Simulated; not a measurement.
Take BeS in the zinc blende structure (space group F-43m, No. 216; a = 4.8761 Å) as the base. Axes: x, y, z lie along the cube axes.

All numbers come from PBE (plane waves to 420 eV, PAW, no spin-orbit coupling).

Base values:

- Electron mass: 0.84 mₑ along k, 0.29 mₑ across (at X)

Now apply this change: uniaxial strain ε_zz = −2.50 %, all other strain components held at zero, atoms relaxed at fixed cell.

### Question
How does this affect the electron mass?

### Answer
The electron mass changes from 0.84 mₑ along k, 0.29 mₑ across (at X) to 0.79 mₑ along k, 0.29 mₑ across (at X).

### Question
How does this affect the stress?

### Answer
The stress (xx, yy, zz, yz, xz, xy; compression positive) is (1.67, 1.67, 4.04, 0.00, 0.00, 0.00) GPa.

The levels and masses belong to the bands next to the band gap. Masses are band curvatures over ±0.01 Å⁻¹ around the edge. Along k means along the line from Γ to the band edge. Stability against distortions was not tested.

The program is a code for electronic structure.
